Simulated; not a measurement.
Subject: the surface energy of the Mg(0001) slab, the mean of its two faces. Reaction: 3 Mg (hcp) → cell A.

A: a slab of Mg (hcp, P6₃/mmc) cut along (0001), 3 atoms, hexagonal cell of 3.20 Å (8.8 Å²), symmetry P-6m2, 5.3 Å thick under 16 Å of vacuum, in-plane vectors held at the crystal's; planes from bottom to top: Mg × 3; all atoms within 0.5 Å of the crystal's sites, so no reconstruction; spin state with PBE: run without spin.

Setting: static, neutral cells (PAW) whose structures rest at the PBE level. The program runs with its default PAW set. Other levels take these structures. The lattices are those relaxed with PBE, so at other levels the solids can be strained, which can change the spread. The slab has only three planes, and its thickness was not varied. No value here holds a dispersion term: those computed with PBE (D3(BJ)) and r2SCAN (D4) are taken off, and the other levels were run without one.

Measured surface energy, not of this face alone: 0.79 J/m² (polycrystalline surface; as tabulated in arXiv:1107.0544). It is no value for one ideal face, so it sets the scale and ranks no level.

Task: What do the levels (PBE, LDA, PBEsol, RPBE, r2SCAN) give beside the measured value?

Result: 
```json
[
 {"Method": "PBE", "computed (J/m²)": "0.54", "computed less measured": "-0.25"},
 {"Method": "LDA", "computed (J/m²)": "0.64", "computed less measured": "-0.15"},
 {"Method": "PBEsol", "computed (J/m²)": "0.62", "computed less measured": "-0.17"},
 {"Method": "RPBE", "computed (J/m²)": "0.48", "computed less measured": "-0.31"},
 {"Method": "r2SCAN", "computed (J/m²)": "0.61", "computed less measured": "-0.18"}
]
```

The levels span 0.16 J/m², from RPBE (0.48) to LDA (0.64).
